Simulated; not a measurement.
Base system: KTaO$_{3}$ in the cubic perovskite structure (space group Pm-3m, No. 221; a = 3.990 Å).

Structures relaxed with r2SCAN, no spin-orbit coupling.

Base:

Simulated powder pattern, Cu Kα1, λ = 1.54056 Å (kinematic, ideal powder, no thermal factors, no anomalous dispersion; the 14 strongest lines at most, above 2 %, up to 2θ = 90°):

| 2θ (°) | I/Imax (%) | hkl |
|---|---|---|
| 22.26 | 69 | (100) |
| 31.69 | 100 | (110) |
| 39.07 | 8.0 | (111) |
| 45.42 | 32 | (200) |
| 51.15 | 32 | (210) |
| 56.44 | 40 | (211) |
| 66.19 | 19 | (220) |
| 70.78 | 16 | (221) |
| 75.25 | 18 | (310) |
| 79.62 | 4.8 | (311) |
| 83.94 | 6.6 | (222) |
| 88.22 | 7.4 | (320) |

Perturbation: S replaces 66.7 % of the O, ordered in a cell of 10 atoms (starting symmetry Amm2) and fully relaxed.

Starting cell:

```
CELL_PARAMETERS angstrom
     -4.59187     0.00000     0.00000
      0.00000    -4.59187    -4.59187
      0.00000    -4.59187     4.59187
ATOMIC_POSITIONS crystal
  K  0.00000 0.00000 0.00000
  K  0.00000 0.50000 0.50000
  Ta 0.50000 0.50000 0.00000
  Ta 0.50000 0.00000 0.50000
  S  0.00000 0.50000 0.00000
  O  0.00000 0.00000 0.50000
  S  0.50000 0.75000 0.75000
  O  0.50000 0.25000 0.25000
  S  0.50000 0.75000 0.25000
  S  0.50000 0.25000 0.75000
```

After the change:

Simulated powder pattern, Cu Kα1, λ = 1.54056 Å (kinematic, ideal powder, no thermal factors, no anomalous dispersion; the 14 strongest lines at most, above 2 %, up to 2θ = 90°):

| 2θ (°) | d (Å) | I/Imax (%) | hkl |
|---|---|---|---|
| 15.71 | 5.638 | 100 | (002) |
| 18.19 | 4.872 | 62 | (020) |
| 22.69 | 3.916 | 45 | (100) |
| 24.12 | 3.686 | 83 | (022) |
| 27.71 | 3.216 | 92 | (102) |
| 29.23 | 3.053 | 57 | (120) |
| 31.72 | 2.819 | 37 | (004) |
| 33.35 | 2.684 | 29 | (122) |
| 36.86 | 2.436 | 40 | (040) |
| 39.35 | 2.288 | 27 | (104) |
| 43.67 | 2.071 | 40 | (124) |
| 46.74 | 1.942 | 44 | (142) |
| 52.90 | 1.729 | 21 | (222) |
| 55.02 | 1.668 | 21 | (144) |

The indices refer to each structure's own conventional cell; one index is shown for lines that coincide. The space group is now Amm2 (No. 38).

Each cell is one ordered arrangement of few atoms, which overstates ordering effects compared with a random alloy. Whether these cells are dynamically stable was not tested. Under x(S) = 0.667, 10 atoms, Amm2 the cell changed shape so far that it is another structure.
